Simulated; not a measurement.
Starting structure for the (100) surface of rock-salt TiN, Mg on all Ti sites of the top plane (bottom of the slab: a bare face, its two planes held).

```yaml
crystal:
  lattice:
    - [3.00301, 0.00000, 0.00000]
    - [0.00000, 3.00301, 0.00000]
    - [0.00000, 0.00000, 27.00000]
  atoms:
    - { symbol: N, position: [0.00000, 0.00000, 0.30550] }
    - { symbol: Ti, position: [0.50000, 0.50000, 0.30550] }
    - { symbol: N, position: [0.50000, 0.50000, 0.38414] }
    - { symbol: Ti, position: [0.00000, 0.00000, 0.38414] }
    - { symbol: N, position: [0.00000, 0.00000, 0.46279] }
    - { symbol: Ti, position: [0.50000, 0.50000, 0.46279] }
    - { symbol: N, position: [0.50000, 0.50000, 0.54143] }
    - { symbol: Ti, position: [0.00000, 0.00000, 0.54143] }
    - { symbol: N, position: [0.00000, 0.00000, 0.62008] }
    - { symbol: Ti, position: [0.50000, 0.50000, 0.62008] }
    - { symbol: N, position: [0.50000, 0.50000, 0.69450] }
    - { symbol: Mg, position: [0.00000, 0.00000, 0.69450] }
```

The numbers are results of PBE (plane waves to 420 eV, PAW), not measurements.

Model: 12-atom slab, 10.5 Å thick at the start with caps and adatoms (thin: gaps and levels are the slab's own), 12x12x1 mesh, Fermi-Dirac 0.1 eV, dipole correction, 4 atoms held, the rest relaxed; start symmetry kept, larger cells not searched; no spin, no spin-orbit, no U. Held atoms (counted from 1): 1, 2, 3, 4.

### Question
Which atoms move most when this structure relaxes, how far, and what energy is gained?

### Answer
the energy falls by 0.52 eV. In PBE it is, or lies within 0.01 eV a 1x1 cell of, the lowest of the 2 structures of its composition computed so far; subsurface sites and larger cells were not tried. Moves over a fifth of the largest (Å, atoms counted from 1):

```tsv
atom	Δx	Δy	Δz
Mg12	0.00	0.00	0.27
Ti10	0.00	0.00	0.24
N11	0.00	0.00	0.10
```

Path of the relaxation:

```json
[
 {"step": "1", "E − E_final (eV)": "0.520", "largest force component (eV/Å)": "2.962"},
 {"step": "2", "E − E_final (eV)": "0.196", "largest force component (eV/Å)": "1.886"},
 {"step": "3", "E − E_final (eV)": "0.058", "largest force component (eV/Å)": "1.649"},
 {"step": "4", "E − E_final (eV)": "0.010", "largest force component (eV/Å)": "0.357"},
 {"step": "5", "E − E_final (eV)": "0.001", "largest force component (eV/Å)": "0.122"},
 {"step": "6", "E − E_final (eV)": "0.000", "largest force component (eV/Å)": "0.007"},
 {"step": "7", "E − E_final (eV)": "0.000", "largest force component (eV/Å)": "0.007"}
]
```
